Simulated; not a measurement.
cubic perovskite CsPbBr3, (001) cell, strained to CsSnBr3 +1.0% (CsPbBr3 held in this type, which need not be the stable form; untilted and non-polar, as the cell's symmetry holds it, where a distortion can lie lower; held in plane at the lattice of CsSnBr3 strained by +1 %): strain -0.85 and -0.85 % in plane, +0.24 % along the normal after relaxing.

```xyz
5
Lattice="5.9489 0.0000 0.0000 0.0000 5.9489 0.0000 0.0000 0.0000 6.0146" Properties=species:S:1:pos:R:3 pbc="T T T"
Cs     0.0000     0.0000     0.0000
Br     2.9744     2.9744     0.0000
Pb     2.9744     2.9744     3.0073
Br     2.9744     0.0000     3.0073
Br     0.0000     2.9744     3.0073
```

Levels used, each named beside its values: PBE (plane waves to 420 eV, PAW); r2SCAN (plane waves to 500 eV, PAW); PBE with spin-orbit coupling (plane waves to 420 eV, PAW); HSE06 (plane waves to 420 eV, PAW); HSE06 with spin-orbit coupling (plane waves to 420 eV, PAW). Geometries and values that name no level are of the first. Values not marked SOC have no spin–orbit coupling. Its k-point mesh 5×5×5, Fermi–Dirac width 0.01 eV. HSE06 ran on meshes of its own (4×4×3, 3×3×3); its edges and gaps are taken over the mesh and over extra points off it, mostly where PBE has its edges.

All levels ran on one geometry.

| level | mesh | gap (eV) | valence edge over the mean potential (eV) | conduction edge (eV) |
|---|---|---|---|---|
| PBE | 5×5×5 | 1.68 | 0.79 | 2.47 |
| r2SCAN | 5×5×5 | 2.05 | 0.54 | 2.59 |
| HSE06 | 4×4×3 | 2.27 | 0.37 | 2.65 |
| PBE+SOC | 5×5×5 | 0.51 | 0.84 | 1.35 |
| HSE06+SOC | 3×3×3 | 1.00 | 0.47 | 1.48 |
